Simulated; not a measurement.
1T (CdI2-type) MgI₂ was calculated with PBE-D3(BJ) (PAW).

Numerical settings: plane-wave cutoff 520 eV, 12×12×6 k mesh (along the axes of the cell as run), Fermi–Dirac smearing 0.01 eV, scalar-relativistic PAW data made under PBE.

The cell is scaled about its equilibrium volume:

Shape and atoms are relaxed at each volume.

```
V (Å³/atom)  P (GPa)  direct gap at Γ (eV)  smallest gap on the k mesh (eV)  c (Å)
-----------  -------  --------------------  -------------------------------  -----
32.200          0.78                 3.780                            3.446  6.674
32.871          0.36                 3.772                            3.485  6.753
33.542          0.00                 3.765                            3.522  6.831
34.213         -0.29                 3.772                            3.564  6.918
34.884         -0.51                 3.759                            3.578  7.011
```

The fundamental gap (3.52 eV at the equilibrium volume, with added k points) lies elsewhere than Γ–Γ.

Note: the bulk modulus comes from volumes at which shape and atoms were relaxed.

Spin–orbit coupling is not included; with these elements it can move the gap by several tenths of an eV or more.

The program is a quantum-chemistry and plane-wave code.
